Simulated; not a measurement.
Take Bi2Se3 in the Bi2Te3 type structure (space group R-3m, No. 166; a = 4.145 Å, c = 29.266 Å (hexagonal axes)) as the base.

Method: r2SCAN+rVV10 (PAW; 500 eV plane waves; without spin-orbit coupling).

Base values:

- Band gap: 0.60 eV
- Shortest interatomic distance: 2.853 Å

The change: the layers are restacked (two layers a cell, second turned by 180° and shifted by a/√3 one way, start P6_3mc; a/√3 is a third of the long diagonal of a hexagonal layer's cell, and shifts in brackets are in units of the in-plane vectors) and relaxed.

Starting cell:

```yaml
crystal:
  lattice:
    - [-2.07230, -3.58933, 0.00000]
    - [-2.07230, 3.58933, 0.00000]
    - [0.00000, 0.00000, -19.51052]
  atoms:
    - { symbol: Se, position: [0.33333, 0.66667, 0.00000] }
    - { symbol: Bi, position: [0.66667, 0.33333, 0.92038] }
    - { symbol: Se, position: [0.00000, 0.00000, 0.82130] }
    - { symbol: Bi, position: [0.33333, 0.66667, 0.72223] }
    - { symbol: Se, position: [0.66667, 0.33333, 0.64261] }
    - { symbol: Se, position: [0.00000, 0.00000, 0.50000] }
    - { symbol: Bi, position: [0.66667, 0.33333, 0.42038] }
    - { symbol: Se, position: [0.33333, 0.66667, 0.32130] }
    - { symbol: Bi, position: [0.00000, 0.00000, 0.22223] }
    - { symbol: Se, position: [0.66667, 0.33333, 0.14261] }
```

Problem. What happens to the band gap and shortest interatomic distance?

Solution. The band gap grows by 0.068 eV, from 0.60 eV to 0.66 eV; the shortest interatomic distance falls by 0.002 Å, from 2.853 Å to 2.851 Å.

Spin-orbit coupling, missing from these runs, inverts the band edges at Γ in bulk Bi2Se3, a topological insulator, and changes its gap strongly. The gaps here are Kohn–Sham eigenvalue differences without it and shouldn't be set against measured ones. Whether these cells are dynamically stable was not tested.
